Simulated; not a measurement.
A self-consistent single point of LiZn₂CrO₄ (I4/mmm, 8 atoms in the cell) with the unnamed code.

Computed with LDA (PW92), PAW files made with PBE (plane waves; the unnamed code).

```xyz
8
Lattice="-2.0873 2.0873 4.4368 2.0873 -2.0873 4.4368 2.0873 2.0873 -4.4368" Properties=species:S:1:pos:R:3 pbc="T T T"
Li     0.0000     0.0000     0.0000
Zn     2.0873     0.0000     2.2184
Zn     0.0000     2.0873     2.2184
Cr     0.0000     0.0000     4.4368
O      2.0873     0.0000     0.0000
O      0.0000     2.0873     0.0000
O      0.0000     0.0000     2.4292
O      0.0000     0.0000     6.4443
```
Moments meant for the start (each program seeds them in its own way; μB, in the order of the atoms Li Zn Zn Cr O O O O): 0.0 0.0 0.0 3.0 0.0 0.0 0.0 0.0.

Reference input (self-consistent single point, DFT, PBEsol, plane waves, PAW files made with PBE): kpoints.mp_grid.grid = 5 5 5; hamiltonian.xc = pbesol; hamiltonian.pseudopotentials = {kind: paw} (the program's default PAW files); magnetization.spin_polarized = true; scf.occupations.method = fermi_dirac; scf.occupations.width = 0.0007 Ry. This run's input differs from it in these lines:

Unnamed-code input:
```diff
@@ -18,3 +18,3 @@
 hamiltonian:
-  xc: pbesol
+  xc: lda
   pseudopotentials:
```

Output (repeated stretches shortened):

```
SCF iter   1: F=—  HF=-12242.524752 eV  |F-HF|=—  |Δ(HF+E_count)|=         —  Δρ=6.25e-2 (↑6.25e-2 ↓5.41e-2)  dr2=4.20e0  dr2_m=4.14e-1  M=3.000 μB ∫|m|=3.147 μB  β_m=0.30  ethr=3.10e-3  ⟨swp⟩=6.0  Hψ=6011  notcnv=0
Mixer restart at iter 1: flushing history
all-band conjugate gradients solve this SCF's bands
preconditioner: auto → Kerker (q_TF=auto, 2.651 Å⁻¹)
spin=Collinear: Kerker preconditioning applied to the charge; magnetization (m = ρ↑ − ρ↓) channel mixes plain (no charge-response kernel on spin).
   [... lines left out ...]
SCF iter  12: F=—  HF=-12241.153709 eV  |F-HF|=—  |Δ(HF+E_count)|=   2.47e-7  Δρ=4.71e-6 (↑4.53e-6 ↓4.71e-6)  dr2=7.35e-8  dr2_m=4.00e-10  M=3.000 μB ∫|m|=3.162 μB  β_m=0.85  ethr=2.10e-9  ⟨swp⟩=2.0  Hψ=2373  notcnv=0  defer=125
SCF iter  13: F=-12241.153709 eV  HF=-12241.153709 eV  |F-HF|=2.71e-8  |Δ(HF+E_count)|=   5.66e-9  Δρ=3.50e-6 (↑3.36e-6 ↓3.50e-6)  dr2=2.08e-8  dr2_m=5.16e-11  M=3.000 μB ∫|m|=3.162 μB  ethr=1.13e-10  ⟨swp⟩=8.8  Hψ=6412  notcnv=0
SCF 1 converged in 13 iterations: F = -12241.153709 eV  dr2 = 2.08e-8
Magnetization: 3.0000 μB (34.0000 up, 31.0000 down)
Absolute magnetization: 3.1802 μB (∫|ρ↑−ρ↓|, with the PAW one-centre terms)
Spin contamination: 0.0256 ħ² per cell (⟨S²⟩ above its minimum at these occupations)
Per-site moments (μB) at R_I (Å): [(0.0010354557987042065, 0.8610030000000001), (0.008644075666534922, 0.8653842333548817), (0.008644075666534762, 0.8653842333548817), (2.4000973177027465, 0.8281142469599999), (0.016682881642433076, [...]
Free energy (F): -12241.153709 eV
Internal energy: -12241.152801 eV  (E = F + TS)
E sigma→0 (E₀):  -12241.153255 eV
Entropy (-TS):   -0.000907 eV (-0.113 meV/atom)
Fermi energy:    9.971400 eV
--- Forces (eV/Å), atoms counted from 1 ---
  atom   1  Li     0.00000000     0.00000000     0.00000000
   [... lines left out ...]
  atom   8  O      0.00000000     0.00000000    -0.41806141
--- Stress (GPa, compression-positive) ---
      -15.414668      -0.000000       0.000000
       -0.000000     -15.414668      -0.000000
        0.000000      -0.000000     -14.271193
  P = ⅓ Tr σ = -15.0335 GPa (-150.335 kbar)
  The stress holds the Pulay correction. Without it, at fixed plane waves, as pw.x and ABINIT print it: P = -15.6584 GPa
```

The run converged in 13 iterations. Against the reference run the pressure goes from -8.60 to -15.03 GPa, the largest force goes from 0.290 to 0.418 eV/Å and the size of the net moment stays at 0.37 μB/atom.

The starting cell comes from a database of computed structures (which also holds hypothetical and non-ambient phases and stackings), without a prior relaxation at this level. With one magnetic atom in the cell only a parallel order is possible. With a pressure of about -15 GPa the cell is away from its equilibrium volume at this level. The unnamed code's pressure includes its estimate of the finite-basis (Pulay) stress. Without the estimate this run gives -15.66 GPa.
